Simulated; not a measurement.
## Response to strain in MgSe

The parent structure is MgSe in the rock salt structure (space group Fm-3m, No. 225; a = 5.4722 Å). Axes: x, y, z lie along the cube axes.

Strains are applied to the cell and any free atomic positions relax; under biaxial strain the out-of-plane vector relaxes too.

Method: r2SCAN, PAW, cutoff 500 eV, no spin-orbit coupling.

```tsv
variant	volume per atom	smallest direct gap	band gap	space group
base	20.48 Å³	3.44 eV	2.48 eV	Fm-3m (No. 225)
biaxial strain +1.48 %, plane normal [001], relaxed out of plane	20.91 Å³	3.25 eV	2.34 eV	I4/mmm (No. 139)
biaxial strain −4.10 %, plane normal [111], relaxed out of plane	19.25 Å³	3.53 eV	2.28 eV	R-3m (No. 166)
biaxial strain +2.17 %, plane normal [111], relaxed out of plane	21.14 Å³	3.00 eV	2.21 eV	R-3m (No. 166)
isotropic strain −4.33 %	17.94 Å³	[?]	[?]	Fm-3m (No. 225)
isotropic strain −1.32 %	19.68 Å³	3.73 eV	2.55 eV	Fm-3m (No. 225)
isotropic strain +5.85 %	24.29 Å³	2.36 eV	2.17 eV	Fm-3m (No. 225)
uniaxial strain ε_yy = +3.05 %	21.11 Å³	3.14 eV	2.29 eV	I4/mmm (No. 139)
uniaxial strain ε_zz = +0.85 %	20.66 Å³	3.35 eV	2.42 eV	I4/mmm (No. 139)
tensor shear ε_yz = −3.66 %	20.46 Å³	2.98 eV	1.94 eV	Immm (No. 71)
```

Complete the table.


- isotropic strain −4.33 %, smallest direct gap: 4.48 eV
- isotropic strain −4.33 %, band gap: 2.70 eV

Stability against distortions was not tested.
